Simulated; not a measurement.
System: CaBr2 (Pnnm, No. 58). Method: r²SCAN+rVV10 (PAW).

Numerical settings: plane-wave cutoff 500 eV, 6×6×10 k mesh (along the axes of the cell as run), Fermi–Dirac smearing 0.05 eV, scalar-relativistic PAW data made under PBE.

Computed at the level's own relaxed cell.

Q: Estimate the volume per atom and band gap that the calculation returns.

A: 
- volume per atom: 32.12 Å³/atom
- band gap: 5.09 eV (on the SCF k mesh)

Spin–orbit coupling is not included.

Static lattice: no zero-point or thermal effects.

The program is a quantum-chemistry and plane-wave code.
